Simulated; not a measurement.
Consider a (001) superlattice of 1 double layers of ZnTe and 3 of CdTe (both in the zinc blende type), in-plane lattice that of ZnTe; the cell holds Zn1Te4Cd3.

These are PBE (plane waves to 420 eV, PAW) values and carry that method's errors. Spin–orbit coupling is left out; with elements this heavy it can move edges by tenths of an eV. Its k-point mesh 6×6×2, Fermi–Dirac width 0.01 eV.

### Question
Predict its period and gap.

### Answer
- period = 13.83 Å
- in-plane lattice vector = 4.370 Å
- strain of bulk CdTe held on this lattice, in plane and along the normal = -6.61 %, then +8.23 %
- PBE gap of the superlattice over the k-point mesh (direct, at Γ) = 0.58 eV
